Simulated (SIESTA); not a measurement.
Short convergence ladders for grey tin (Sn in the diamond structure, lowered to R-3m by moving one atom off its site; 2 atoms in the cell)

```
Sn
1.0
    0.00000     3.25423     3.25423
    3.25423     0.00000     3.25423
    3.25423     3.25423     0.00000
Sn
2
Direct
  0.00443   0.00443   0.00443
  0.25000   0.25000   0.25000
```

Base method: GGA PBE, numerical atomic orbitals TZP, PseudoDojo PBE standard norm-conserving potentials (rewritten from UPF to PSML) (SIESTA 5.4.2).

Base settings: XC.functional = GGA; XC.authors = PBE; potentials = PseudoDojo PBE standard; PAO.BasisSize = TZP; PAO.EnergyShift = 0.01 Ry; MeshCutoff = 400 Ry; kgrid.MonkhorstPack = 5 5 5; OccupationFunction = FD; ElectronicTemperature = 0.02 eV; MaxSCFIterations = 150.

Core times come from one kind of shared machine, to one figure; runs under 30 s give none.

**The k-point mesh**

The second cell is the first with its lattice scaled by 0.98.

Only quantities that move along the ladder and can be compared are tabulated.

| kgrid.MonkhorstPack | free energy less the last step's (meV/atom) | energy of the compressed cell less the first (meV/atom) | pressure (GPa) | largest difference of a force vector from the last step's (eV/Å) | core time / last (rough) |
|---|---|---|---|---|---|
| 2 2 2 | 1131.00 | 160.45 | 11.17 | 0.585 | 0.2 |
| 4 4 4 | 96.77 | 58.32 | 3.03 | 0.069 | 0.3 |
| 5 5 5 | 38.63 | 53.09 | 2.62 | 0.043 | – |
| 7 7 7 | 8.60 | 51.04 | 2.48 | 0.002 | 0.3 |
| 9 9 9 | 2.54 | 50.96 | 2.51 | 0.018 | 0.3 |
| 11 11 11 | 0.74 | 51.13 | 2.51 | 0.016 | 0.3 |
| 15 15 15 | -0.02 | 51.12 | 2.49 | 0.007 | 0.9 |
| 19 19 19 | 0.00 | 50.99 | 2.48 | 0.000 | 1 |

Coarsest kgrid.MonkhorstPack that holds the energy of the compressed cell less the first within 0.5 meV/atom of the last step, with all finer ones: 7 7 7, at about 0.3 of the last step's time; the step before is off by 2.1 meV/atom.

Coarsest kgrid.MonkhorstPack that holds the free energy within 2 meV/atom of the last step, with all finer ones: 11 11 11, at about 0.3 of the last step's time; the step before is off by 2.5 meV/atom.

The energy difference between the two cells stays within 1 meV/atom of the last step's from 7 7 7 on, the total only from 11 11 11 on: much of the error is common to both cells and cancels.

**The k-point mesh at a smearing width of 0.05 eV**

In this ladder: ElectronicTemperature = 0.05 eV.

The second cell is the first with its lattice scaled by 0.98.

Only quantities that move along the ladder and can be compared are tabulated.

| kgrid.MonkhorstPack | free energy less the last step's (meV/atom) | energy of the compressed cell less the first (meV/atom) | pressure (GPa) | largest difference of a force vector from the last step's (eV/Å) | core time / last (rough) |
|---|---|---|---|---|---|
| 3 3 3 | 289.73 | 70.91 | 4.00 | 0.244 | 0.3 |
| 4 4 4 | 95.61 | 58.61 | 3.04 | 0.057 | – |
| 5 5 5 | 37.91 | 53.28 | 2.64 | 0.023 | 0.3 |
| 6 6 6 | 16.82 | 51.77 | 2.54 | 0.008 | 0.2 |
| 7 7 7 | 8.23 | 51.31 | 2.52 | 0.010 | 0.3 |
| 10 10 10 | 1.09 | 51.29 | 2.52 | 0.016 | 0.4 |
| 14 14 14 | 0.00 | 51.16 | 2.50 | 0.005 | 1 |
| 17 17 17 | 0.00 | 51.06 | 2.49 | 0.000 | 1 |

Coarsest kgrid.MonkhorstPack that holds the energy of the compressed cell less the first within 1 meV/atom of the last step, with all finer ones: 6 6 6, at about 0.2 of the last step's time; the step before is off by 2.2 meV/atom.

Coarsest kgrid.MonkhorstPack that holds the pressure within 0.2 GPa of the last step, with all finer ones: 5 5 5, at about 0.3 of the last step's time; the step before is off by 0.55 GPa.

Coarsest kgrid.MonkhorstPack that holds the free energy within 5 meV/atom of the last step, with all finer ones: 10 10 10, at about 0.4 of the last step's time; the step before is off by 8.2 meV/atom.

The energy difference between the two cells stays within 1 meV/atom of the last step's from 6 6 6 on, the total only from 14 14 14 on: much of the error is common to both cells and cancels.

**The width of Gaussian smearing**

In this ladder: kgrid.MonkhorstPack = 8 8 8; OccupationFunction = MP; OccupationMPOrder = 0.

Narrow widths need finer meshes than wide ones, so the last steps can hold mesh noise.

Only quantities that move along the ladder and can be compared are tabulated; pressure and forces are left out, as mesh noise rules them at narrow widths.

| ElectronicTemperature | free energy less the last step's (meV/atom) |
|---|---|
| 1 eV | -41.66 |
| 0.5 eV | -7.66 |
| 0.3 eV | -2.98 |
| 0.2 eV | -1.41 |
| 0.1 eV | -0.31 |
| 0.05 eV | 0.00 |

Widest ElectronicTemperature that holds the free energy within 1 meV/atom of the last step, with all finer ones: 0.1 eV; the step before is off by 1.4 meV/atom.

On the base run: the starting cell has typed, rounded lattice constants, without a prior relaxation at this level. Its lattice was rescaled by up to half a per cent. One atom was moved a little off its site on purpose. Values carry the incompleteness of an atom-centred basis.

Left out of this page: 2 runs of the series outside the window shown, repeating another row's setting, or not comparable.
